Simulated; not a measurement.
## Amorphous Ti20O38

Preparation: random packing, a CHGNet melt and quench, and a DFT relaxation. O atoms were pushed apart under 1.9 Å during the dynamics, to hinder bonds among them. The hot cell started wider than the set density and was brought back towards it in steps. It is the lowest in DFT energy of 2 quenches. It is a model cell: composition and starting density were chosen by hand, and all elements were melted together. No dispersion term was used. It was annealed in between by ab initio MD, 121 steps of 2.0 fs from 1430 K.

Level of theory: PBE, scalar-relativistic without spin-orbit coupling (plane waves to 420 eV, PAW). Geometry, pressure, stress and energy are those of the PBE run. Its sampling: a 2×2×2 Γ-centred mesh; Fermi-Dirac width 0.01 eV; collinear spin, started from moments on atoms (at the end a net moment of 2.1 μB, with unpaired spins of both signs, a broken-symmetry state; no other order was tried). The usual formal charges leave 4 electrons over, so the level spacing at the Fermi energy parts defect or band states and needn't be the band gap. In the spin-polarised cell the level spacing at the Fermi energy can part levels of unlike spin. The spare electrons fill defect levels or the bottom of the conduction band, and the levels at the Fermi energy are partly filled.

```yaml
number_of_atoms_in_the_cell: 58
Density (held, not predicted): 3.64 g/cm^3
volume_per_atom: 12.30 Å³
Pressure on a 2×2×2 Γ-centred mesh: 1.96 GPa
Largest force and stress component on that mesh (the relaxation ran on the zone centre alone): 0.31 eV/Å and 2.1 GPa
Energy relative to anatase TiO2 + Ti2O3 (R-3c) (lowest mix at this level among the phases computed, not always the ambient ones): 0.114 eV/atom
Level spacing at the Fermi energy on a 2×2×2 Γ-centred mesh (PBE): within the smearing (under twice its width)
net_moment: 2.08 μB (unpaired spins of both signs, a broken-symmetry state)
```

Bonds are counted up to Ti-Ti 3.12 Å, Ti-O 2.42 Å, O-O 1.58 Å. Two cations that share two anions don't count as bonded, nor two that share one unless they lie closer than Ti-Ti 3.04 Å.

| Property | Value |
|---|---|
| Mean coordination of Ti by anions | 5.45 (12 with 5, 7 with 6, 1 with 7) |
| Mean coordination of O | 2.87 (9 with 2, 25 with 3, 4 with 4) |
| Mean Ti-O bond | 1.968 Å (spread 0.115 Å, 109 counted) |
| Bond angle at Ti | mean 104.8°, spread 27.3° |

Its density started from a set value of 3.64 g/cm³. Cooling (nominally 240 K/ps over its main leg) ran many orders faster than in experiment, which tends to leave more defects and strain. A cell of this size samples the disorder only roughly. The volume was held where the preparation left it and the shape relaxed, at a PBE pressure of 2.0 GPa. Stress components on the final sampling reach 2.1 GPa. On a 2×2×2 Γ-centred mesh force components of up to 0.31 eV/Å stay, since the relaxation ran on the zone centre alone.
